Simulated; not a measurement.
Base system: Li$_{2}$O in the anti-fluorite structure (space group Fm-3m, No. 225; a = 4.626 Å). Axes: x, y, z lie along the cube axes.

The values are results of plane-wave PAW DFT at the PBE level (unnamed code 420 eV), no SOC, not measurements.

Now apply this change: the cell is stretched by 0.74 % along z with no lateral relaxation; the atoms relax in the strained cell.

Question: Predict the stress tensor and what it implies for the stiffness.

Answer: Stress of the strained cell less that of the base (GPa, compression positive):
```
  -0.12    0.00    0.00
   0.00   -0.12    0.00
   0.00    0.00   -1.48
```

Then −Δσ_ii/ε with ε = 0.0074 gives relaxed-ion elastic constants: C33 ≈ 200 GPa.

Stability against distortions was not tested.
